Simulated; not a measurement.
Na interstitial in diamond (start: void with 4C nearest; 64-site cell, 2×2×2 shifted sampling). Method: PBE, PAW (plane waves to 420 eV). Total energies of the localised charge states, counted from that of charge +1, and their image corrections (point charge with alignment); the host's valence-band maximum lies at 13.244 eV on the cells' energy zero and its gap is 4.13 eV.

```
charge         moment (μB)  E − E(first) (eV)  correction (eV)
------  ------------------  -----------------  ---------------
+1      not spin-polarised              0.000            0.763
0                      1.0             17.287            0.000
```

Derive the transition levels above the valence-band maximum and say which of them are thermodynamic.

A level is the Fermi energy at which two charges have equal formation energy: ε(q/q′) = [E(q′) + corr(q′) − E(q) − corr(q)] / (q − q′) − E_VBM.
ε(+1/0) = [(17.287 + 0.000) − (0.000 + 0.763)] / 1 − 13.244 = 3.28 eV
Thermodynamic levels at least 0.1 eV inside the gap: (+1/0) at 3.28 eV. They hold to tenths of an eV in this cell. Only the charges listed were compared. The geometries come from one start.
